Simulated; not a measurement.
The reference is K in the bcc (W type) structure (space group Im-3m, No. 229; a = 5.2123 Å).

The other end (x = 1) is Cs in the bcc (W type) structure (space group Im-3m, No. 229): 107.87 Å³/atom, gap zero.

Level of theory: DFT with PBEsol, PAW potentials and a 420 eV plane-wave cutoff, no SOC.

Before the change:

Volume per atom: 70.80 Å³
Band gap: zero

Modification: a fraction x = 0.5 of the K sites is given to Cs, ordered in a cell of 4 atoms (starting symmetry Imma) and fully relaxed.

Starting cell:

```yaml
crystal:
  lattice:
    - [0.00000, 0.00000, -5.63232]
    - [-5.63232, 5.63232, 0.00000]
    - [8.44848, 2.81616, 2.81616]
  atoms:
    - { symbol: K, position: [0.00000, 0.00000, 0.00000] }
    - { symbol: Cs, position: [0.50000, 0.50000, 0.00000] }
    - { symbol: Cs, position: [0.25000, 0.75000, 0.50000] }
    - { symbol: K, position: [0.75000, 0.25000, 0.50000] }
```

**Question.** Predict the new volume per atom.

**Answer.** The volume per atom grows by 17.381 Å³ (70.80 Å³ → 88.19 Å³).

**Question.** Predict the new band gap.

**Answer.** The band gap is still zero.

These are small ordered cells, not random alloys; other orderings at the same x differ. No phonon test of stability was made. All final runs are without spin polarisation.
